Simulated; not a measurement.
**ZnSiP2: response to strain**

Take ZnSiP2 in the chalcopyrite structure (space group I-42d, No. 122; a = 5.419 Å, c = 10.540 Å) as the base. Axes: x, y, z lie along a, b, c of the conventional cell.

Strains are applied to the cell and any free atomic positions relax.

All numbers come from PBE, PAW, 420 eV (spin-orbit coupling left out).

Notes on the quantities. energy relative to the base: free energy F; pressure: mean of the normal stresses, compression positive.

```csv
case,band gap,volume per atom,energy relative to the base,pressure
base,1.36 eV,19.34 Å³,0 meV/atom,0.00 GPa
tensor shear ε_xz = +1.60 %,1.27 eV,19.34 Å³,+4.3 meV/atom,0.03 GPa
tensor shear ε_xz = +1.20 %,1.30 eV,19.34 Å³,+2.4 meV/atom,0.02 GPa
tensor shear ε_xz = +0.40 %,1.35 eV,19.34 Å³,+0.3 meV/atom,0.00 GPa
tensor shear ε_xz = +0.80 %,1.33 eV,19.34 Å³,+1.1 meV/atom,0.01 GPa
tensor shear ε_xz = +2.00 %,1.21 eV,19.33 Å³,+6.7 meV/atom,0.04 GPa
```

Whether these cells are dynamically stable was not tested.
